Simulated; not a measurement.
Cells marked so need not be the phases stable at ambient conditions, and some may be hypothetical.

The gap is the functional's own. No spin-orbit coupling. Mid-gap values are interpolated on the energy grid.

A. H8Pd(NCl3)2 (Fm-3m, not sure to be the ambient phase, 17 atoms a cell, 13.6 Å³ an atom), along the normal of (110)
B. CaHClO (P6_3mc, not sure to be the ambient phase, 8 atoms a cell, 15.9 Å³ an atom), along the normal of (111)
C. WSe2 (P-6m2, not sure to be the ambient phase, 3 atoms a cell, 21.9 Å³ an atom), along the normal of (100)
D. TePb (Fm-3m, rock salt, 8 atoms a cell, 33.9 Å³ an atom), along the normal of the cubic (110)

Order them by mid-gap decay constant of the slowest evanescent state (lowest first) at the level the program with r2SCAN.

D (0.07 1/Å), C (0.19 1/Å), A (0.24 1/Å), B (0.41 1/Å)
